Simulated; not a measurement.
```xyz
15
Lattice="3.9365 0.0000 0.0000 0.0000 3.9365 0.0000 0.0000 0.0000 12.0996" Properties=species:S:1:pos:R:3 pbc="T T T"
Sr     0.0000     0.0000     0.0000
O      1.9682     1.9682     0.0000
Ti     1.9682     1.9682     1.9622
O      1.9682     0.0000     1.9389
O      0.0000     1.9682     1.9389
Ba     0.0000     0.0000     4.0054
O      1.9682     1.9682     4.0102
Ti     1.9682     1.9682     6.0498
O      1.9682     0.0000     6.0498
O      0.0000     1.9682     6.0498
Ba     0.0000     0.0000     8.0942
O      1.9682     1.9682     8.0894
Ti     1.9682     1.9682    10.1374
O      1.9682     0.0000    10.1607
O      0.0000     1.9682    10.1607
```

Level of theory: PBE (plane waves to 420 eV, PAW). Scalar-relativistic, without spin–orbit coupling; the runs are not spin-polarised; PBE gaps are too small against experiment. Its k-point mesh 6×6×2, Fermi–Dirac width 0.01 eV.

**Question.** This cell holds two materials in layers. Name them, and give its gap.

**Answer.** A (001) superlattice of 1 unit cells of SrTiO3 and 2 of BaTiO3 (both in the cubic perovskite type), in-plane lattice that of SrTiO3; the cell holds Sr1O9Ti3Ba2 (BaTiO3 held in this type, which need not be the stable form; untilted and non-polar, as the cell's symmetry holds it, where a distortion can lie lower).
- strain of bulk BaTiO3 held on this lattice, in plane and along the normal = -2.06 %, then +1.61 %
- PBE gap of the superlattice over the mesh and listed points off it = 1.78 eV
